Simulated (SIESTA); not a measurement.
## Several settings converged on the (100) slab of ZrB2 (cut from a parent of space group no. 191; 6 atoms in the cell)

```
CELL_PARAMETERS angstrom
      3.18585     0.00000     0.00000
      0.00000     3.54765     0.00000
      0.00000     0.00000    18.59842
ATOMIC_POSITIONS crystal
  Zr 0.25000 0.00000 0.42583
  B  0.75000 0.50000 0.37638
  B  0.75000 0.50000 0.47528
  Zr 0.75000 0.00000 0.57417
  B  0.25000 0.50000 0.52472
  B  0.25000 0.50000 0.62362
```

Base method: SIESTA 5.4.2 with GGA PBE, numerical atomic orbitals TZP, PseudoDojo PBE standard norm-conserving potentials (rewritten from UPF to PSML).

Base settings: XC.functional = GGA; XC.authors = PBE; potentials = PseudoDojo PBE standard; PAO.BasisSize = TZP; PAO.EnergyShift = 0.005 Ry; MeshCutoff = 400 Ry; kgrid.MonkhorstPack = 5 4 1; OccupationFunction = FD; ElectronicTemperature = 0.1 eV; MaxSCFIterations = 150.

Core times come from one kind of shared machine, to one figure; runs under 30 s give none. For so small a cell, start-up and the load of the shared machine blur these times, so the ratios below do not show how cost grows with vacuum or k-points.

**The vacuum**

The mesh stays at the base's, so the ladder's end is converged at best in this setting alone.

Only quantities that move along the ladder and can be compared are tabulated; forces are left out, as grid noise moves with the cell.

```csv
vacuum between outermost atoms (Å),free energy less the last step's (meV/atom),core time / last (rough)
3.0,-31.18,1
5.0,-7.11,0.9
14.0,0.02,1
30.0,0.00,1
```

Smallest vacuum between outermost atoms (Å) that holds the free energy within 2 meV/atom of the last step, with all finer ones: 14.0; the step before is off by 7.1 meV/atom.

**The k-point mesh**

Only quantities that move along the ladder and can be compared are tabulated.

```tsv
kgrid.MonkhorstPack	free energy less the last step's (meV/atom)	largest difference of a force vector from the last step's (eV/Å)	core time / last (rough)
2 2 1	77.71	0.872	1
4 3 1	1.56	0.056	0.5
5 4 1	0.52	0.112	0.8
23 20 1	0.00	0.000	1
```

Coarsest kgrid.MonkhorstPack that holds the forces within 0.02 eV/Å: not settled: the last two steps still differ by 0.11 eV/Å, over half the tolerance, so the ladder does not show it.

Coarsest kgrid.MonkhorstPack that holds the free energy within 5 meV/atom of the last step, with all finer ones: 4 3 1; the step before is off by 78 meV/atom.

On the base run: the starting cell has typed, rounded lattice constants, without a prior relaxation at this level. The slab is cut from that crystal, and its faces are unrelaxed. Its lattice was rescaled by up to half a per cent. Spin polarisation is off, though cut faces can carry moments; the slab shows no gap. Values carry the incompleteness of an atom-centred basis. In the base run, forces exceed 1 eV/Å. Without a gap this mesh is coarse (it stands for a supercell whose shortest in-plane vector is 14 Å).
